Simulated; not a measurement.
Consider Sr in the fcc (Cu type) structure (space group Fm-3m, No. 225; a = 6.029 Å). Axes: x, y, z lie along the cube axes.

All numbers come from PBE (PAW, no SOC).

Base values:

```
Item                Value
---------------  --------
Pressure          0.0 GPa
Band gap             zero
Volume per atom  54.78 Å³
```

Now apply this change: biaxial strain −2.00 %, plane normal [001], relaxed out of plane (Cartesian); in-plane vectors clamped, the third vector and the atoms free.

Task: How does this affect the energy relative to the base?

Result: The energy goes up by 1.7 meV/atom.

Task: What does the calculation give for the pressure after the change?

Result: The pressure (mean of the normal stresses, compression positive) goes from zero to 0.2 GPa.

Task: Predict the new band gap.

Result: The band gap stays zero.

Task: What does the calculation give for the volume per atom after the change?

Result: The volume per atom falls by 0.817 Å³, from 54.78 Å³ to 53.97 Å³.

Whether these cells are dynamically stable was not tested.
